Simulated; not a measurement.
# Ti on the 1x1 (0001) surface of hcp Co, ferromagnetic, one in a 2x2 cell, started at the site 'bridge Co-Co (span 2.5 Å)'

All values below come from PBE (plane waves to 420 eV, PAW).

Set-up: 17 atoms, 6.0 Å thick at the start under the adsorbate (thin: gaps and levels are the slab's own); mesh 7x7x1; 0.1 eV smearing; dipole correction on; 8 atoms held, the rest relaxed; start symmetry kept, larger cells not searched; spin-polarised, no spin-orbit, no U, no dispersion correction. At the end it is bonded to 3 Co. In PBE it is, or lies within 0.03 eV of, the lowest of the starts that converged.

| Quantity | Value |
|---|---|
| adsorption energy against an atom of hcp Ti | 75 meV |
| work function of the top face | 2.50 eV |
| change of the work function | -2.48 eV |
| change of the step from the bottom to the top vacuum level, against the clean slab | -2.46 eV |
| energy released by relaxation | 2.20 eV |
| height of the binding atom over the mean of the host atoms within 0.3 Å of the top one | 162.1 pm |
| magnetic moment of the cell | 24.06 μB |
| nearest host atoms of the binding atom | Co at 2.23 Å, Co at 2.23 Å, Co at 2.23 Å |
| largest move of a host atom | 0.11 Å |
| note | in the relaxation the adsorbate left its starting site by 0.7 Å |
| cost | around 50 core-minutes (rough) |

A negative adsorption energy means that the adsorbate is more stable on the surface than in its reference.
